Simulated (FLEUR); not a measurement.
Input and output of a self-consistent single point for Na₂S (Fm-3m, 3 atoms in the cell) (FLEUR).

Method: LDA (Perdew-Zunger), all-electron FLAPW (FLEUR), scalar-relativistic valence.

```xyz
3
Lattice="0.0000 3.2492 3.2492 3.2492 0.0000 3.2492 3.2492 3.2492 0.0000" Properties=species:S:1:pos:R:3 pbc="T T T"
Na     1.6246     1.6246     1.6246
Na     4.8737     4.8737     4.8737
S      0.0000     0.0000     0.0000
```

Reference input (self-consistent single point, DFT, PBE, all-electron FLAPW (FLEUR), scalar-relativistic valence): Kmax = 4.1 1/bohr; GmaxXC = 14.3 1/bohr; xcFunctional = pbe; jspins = 1; l_soc = F; mode = hist; fermiSmearingEnergy = 0.0001 Htr; mesh (inpgen div1-3) = 5 5 5; inpgen gamma flag = false; Gmax = 14.3 1/bohr; numbands = 0; maxIterBroyd = 40. This run's input differs from it in these lines:

```diff
@@ -15,2 +15,3 @@
 &comp jspins=1 /
+&exco xctyp='pz' /
 &kpt div1=5 div2=5 div3=5 /
@@ -27,3 +28,3 @@
       <coreElectrons ctail="T" frcor="F" kcrel="0" coretail_lmax="0"/>
-      <xcFunctional name="pbe" relativisticCorrections="F"/>
+      <xcFunctional name="pz" relativisticCorrections="F"/>
       <magnetism jspins="1"/>
```

Log, with long lists cut:

```
 Iteration:     1   Distance:       6.27306032 me/bohr^3
 Iteration:     2   Distance:       5.48077817 me/bohr^3
 Iteration:     3   Distance:       2.26420077 me/bohr^3
 Iteration:     4   Distance:       1.54475698 me/bohr^3
 Iteration:     5   Distance:       0.51204341 me/bohr^3
   [... 4 lines left out ...]
 Iteration:    10   Distance:       0.00160721 me/bohr^3
 Iteration:    11   Distance:       0.00059104 me/bohr^3
 Iteration:    12   Distance:       0.00007094 me/bohr^3
 Iteration:    13   Distance:       0.00000729 me/bohr^3
 Run finished successfully
 Stop message:
   Structural relaxation: Done

[file out, last iteration]
             iter=     14
[...]
          total density-effective poten   -1.1132036427E+03
          total charge density-energy d   -5.1702541685E+01
 Updated energy parameters for spin:           1
[...]
 fermi energy and band-weighting factors:
    0.388818    0.388818    0.400135

[...]
FERMIE:
          first approx. to ef    (T=0)  :   0.010612 htr   (energy of the highest occ. eigenvalue)
          number of occ. states  (T=0)  :        120
          first approx. to seigv (T=0)  : -17.692048 htr
          sum of weights of occ. states :  12.000000
          sum of semicore charge        :   0.000000 e
FERHIS:  Fermi-Energy by histogram:
          bandgap                     :   0.085648 htr
   [... lines left out ...]
          charge neutrality (T=0)     :   0.000000    (zero if the highest occ. eigenvalue is "entirely" occupied)
 Direct bandgap for spin            1 :    8.5647951363151731E-002  Htr
 ---->    free energy=                      -721.5372929615 htr
   [... lines left out ...]
      extrapolation for T->0
 ---->    total electron energy=            -721.5372929615 htr
 ***** TOTAL FORCES ON ATOMS *****
 TOTAL FORCE FOR ATOM TYPE=  1  X=  3.070   Y=  3.070   Z=  3.070
                       FX_TOT= 0.000000 FY_TOT= 0.000000 FZ_TOT= 0.000000
 TOTAL FORCE FOR ATOM TYPE=  2  X=  0.000   Y=  0.000   Z=  0.000
                       FX_TOT= 0.000000 FY_TOT= 0.000000 FZ_TOT= 0.000000
 Structural relaxation: Done
```

The run converged in 13 iterations. FLEUR gives forces in its relaxation mode, with a further iteration, so its stop message speaks of a relaxation. Against the reference run the gap on the mesh goes from 2.578 to 2.331 eV.

The starting cell comes from a database of computed structures (which also holds hypothetical and non-ambient phases and stackings), without a prior relaxation at this level. Values depend on the basis (sphere radii, cutoffs, local orbitals), which need not be converged.
